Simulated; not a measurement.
A 54-atom cell of In on the W site in bcc W, charge 0, off equilibrium (a step of a relaxation). Computed with PBE, PAW (plane waves to 420 eV). 4×4×4 shifted k-points, no spin polarisation. The relaxation began from host sites. No random moves were made, so the site's symmetry is held.

```
54
Lattice="9.553 0.000 0.000 0.000 9.553 0.000 0.000 0.000 9.553" Properties=species:S:1:pos:R:3 pbc="T T T"
In     0.000     0.000     0.000
W      1.706     1.706     1.706
W      0.000     0.000     3.138
W      1.597     1.597     4.776
W      0.000     0.000     6.415
W      1.706     1.706     7.846
W      0.000     3.138     0.000
W      1.597     4.776     1.597
W      0.000     3.201     3.201
W      1.594     4.776     4.776
W      0.000     3.201     6.352
W      1.597     4.776     7.955
W      0.000     6.415     0.000
W      1.706     7.846     1.706
W      0.000     6.352     3.201
W      1.597     7.955     4.776
W      0.000     6.352     6.352
W      1.706     7.846     7.846
W      3.138     0.000     0.000
W      4.776     1.597     1.597
W      3.201     0.000     3.201
W      4.776     1.594     4.776
W      3.201     0.000     6.352
W      4.776     1.597     7.955
W      3.201     3.201     0.000
W      4.776     4.776     1.594
W      3.202     3.202     3.202
W      4.776     4.776     4.776
W      3.202     3.202     6.351
W      4.776     4.776     7.959
W      3.201     6.352     0.000
W      4.776     7.955     1.597
W      3.202     6.351     3.202
W      4.776     7.959     4.776
W      3.202     6.351     6.351
W      4.776     7.955     7.955
W      6.415     0.000     0.000
W      7.846     1.706     1.706
W      6.352     0.000     3.201
W      7.955     1.597     4.776
W      6.352     0.000     6.352
W      7.846     1.706     7.846
W      6.352     3.201     0.000
W      7.955     4.776     1.597
W      6.351     3.202     3.202
W      7.959     4.776     4.776
W      6.351     3.202     6.351
W      7.955     4.776     7.955
W      6.352     6.352     0.000
W      7.846     7.846     1.706
W      6.351     6.351     3.202
W      7.955     7.955     4.776
W      6.351     6.351     6.351
W      7.846     7.846     7.846
```

Problem. Which atoms (counted from 1) feel the largest forces, and how much energy is released from this step to the end of the relaxation?

Solution. 
```csv
atom,Fx,Fy,Fz,size (eV/Å)
W2,-1.67,-1.67,-1.67,2.90
W6,-1.67,-1.67,1.67,2.90
W14,-1.67,1.67,-1.67,2.90
W18,-1.67,1.67,1.67,2.90
W50,1.67,1.67,-1.67,2.90
W54,1.67,1.67,1.67,2.90
W42,1.67,-1.67,1.67,2.90
W38,1.67,-1.67,-1.67,2.90
```
From this step, which overshot, relaxation lowers the energy by 1.67 eV. From the host sites it lowers it by only 0.39 eV.
